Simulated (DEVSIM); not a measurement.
System: TiN/SiO2/p-GaSb capacitor, at 300 K.

| layer (left to right) | material | thickness (nm) | Na (cm⁻³) |
|---|---|---|---|
| 1 | SiO2 | 1.70 | - |
| 2 | GaSb | 4500 | 1.8e16 |

Metal gate on the left, work function 4.7 eV. Fixed charge at the semiconductor interface 1.7e12 cm⁻² (in units of +e); no interface traps.

Constants are typed, rounded textbook-type inputs, not results; the design itself was drawn at random and stands for no fabricated device. Values at 300 K.

| parameter | SiO2 | GaSb |
|---|---|---|
| gap (eV) | 9 | 0.726 |
| affinity (eV) | 0.9 | 4.06 |
| permittivity | 3.9 | 15.7 |
| Nc (cm⁻³) | - | 2.1e17 |
| Nv (cm⁻³) | - | 1.8e19 |

Simulated with DEVSIM: 1D Poisson equation in equilibrium, Boltzmann statistics, complete ionisation; no quantum confinement or tunnelling. Metal contacts follow the ideal Schottky-Mott rule: no Fermi-level pinning, no interface dipoles.

The SiO2 thickness was swept, all else fixed.

```json
[
 {"SiO2 thickness (μm)": "0.00068", "flat-band voltage (V)": "0.04", "threshold voltage (band bending 2φF) (V)": "0.54", "capacitance of the dielectric stack (μF/cm²)": "5.08"},
 {"SiO2 thickness (μm)": "0.00094", "flat-band voltage (V)": "0.02", "threshold voltage (band bending 2φF) (V)": "0.52", "capacitance of the dielectric stack (μF/cm²)": "3.67"},
 {"SiO2 thickness (μm)": "0.0012", "flat-band voltage (V)": "0.00", "threshold voltage (band bending 2φF) (V)": "0.50", "capacitance of the dielectric stack (μF/cm²)": "2.88"},
 {"SiO2 thickness (μm)": "0.0014", "flat-band voltage (V)": "-0.02", "threshold voltage (band bending 2φF) (V)": "0.49", "capacitance of the dielectric stack (μF/cm²)": "2.47"},
 {"SiO2 thickness (μm)": "0.0017", "flat-band voltage (V)": "-0.04", "threshold voltage (band bending 2φF) (V)": "0.47", "capacitance of the dielectric stack (μF/cm²)": "2.03"},
 {"SiO2 thickness (μm)": "0.002", "flat-band voltage (V)": "-0.06", "threshold voltage (band bending 2φF) (V)": "0.46", "capacitance of the dielectric stack (μF/cm²)": "1.73"}
]
```

From the first row to the last the flat-band voltage goes from 0.04 to -0.06. From the first row to the last the threshold voltage (band bending 2φF) goes from 0.54 to 0.46.
